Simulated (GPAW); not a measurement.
A short convergence ladder for Cs₃Bi (cubic Fm-3m, lowered to I4mm by one displaced Cs atom; 4 atoms in the cell)

```yaml
crystal:
  lattice:
    - [0.00000, 4.67311, 4.67311]
    - [4.67311, 0.00000, 4.67311]
    - [4.67311, 4.67311, 0.00000]
  atoms:
    - { symbol: Cs, position: [0.25000, 0.25000, 0.25000] }
    - { symbol: Cs, position: [0.75000, 0.75000, 0.75000] }
    - { symbol: Cs, position: [0.50535, 0.50535, 0.49465] }
    - { symbol: Bi, position: [0.00000, 0.00000, 0.00000] }
```

Base method: PBEsol, GPAW PAW datasets PBEsol (made by gpaw-setup) (plane waves; GPAW 25.7.0).

Base settings: mode = pw; ecut = 600 eV; xc = PBEsol; kpts = 2 2 2; mesh shift (steps) = 0 0 0; occupations.name = methfessel-paxton; occupations.width = 0.272 eV; occupations.order = 0; nbands = -4; convergence.forces = 0.001 eV/Å.

The count of work is k-points × plane waves × bands × iterations; it is no time. Core times come from one kind of shared machine, to one figure; runs under 30 s give none.

**The k-point mesh**

Moved along: nbands, convergence.bands.

Only quantities that move along the ladder and can be compared are tabulated.

| kpts | free energy less the last step's (meV/atom) | pressure (GPa) | largest difference of a force vector from the last step's (eV/Å) | count of work / last | core time / last (rough) |
|---|---|---|---|---|---|
| 1 1 1 | 108.98 | -2.18 | 0.042 | 0.017 | 0.1 |
| 2 2 2 | 50.31 | -0.12 | 0.012 | 0.27 | 0.5 |
| 3 3 3 | 0.19 | -0.42 | 0.002 | 0.17 | 0.3 |
| 5 5 5 | -0.09 | -0.45 | 0.001 | 0.54 | 0.7 |
| 7 7 7 | 0.00 | -0.46 | 0.000 | 1.0 | 1 |

Coarsest kpts that holds the forces within 0.005 eV/Å of the last step, with all finer ones: 3 3 3, at 0.17 of the last step's count of work and about 0.3 of the last step's time; the step before is off by 0.012 eV/Å.

Coarsest kpts that holds the pressure within 0.05 GPa of the last step, with all finer ones: 3 3 3, at 0.17 of the last step's count of work and about 0.3 of the last step's time; the step before is off by 0.33 GPa.

Coarsest kpts that holds the free energy within 1 meV/atom of the last step, with all finer ones: 3 3 3, at 0.17 of the last step's count of work and about 0.3 of the last step's time; the step before is off by 50 meV/atom.

On the base run: the starting cell comes from a database of computed structures (which also holds hypothetical and non-ambient phases and stackings), without a prior relaxation at this level. Its lattice was rescaled by up to half a per cent. One atom was moved a little off its site on purpose. Without a gap this mesh is coarse (it stands for a supercell whose shortest vector is 13 Å).
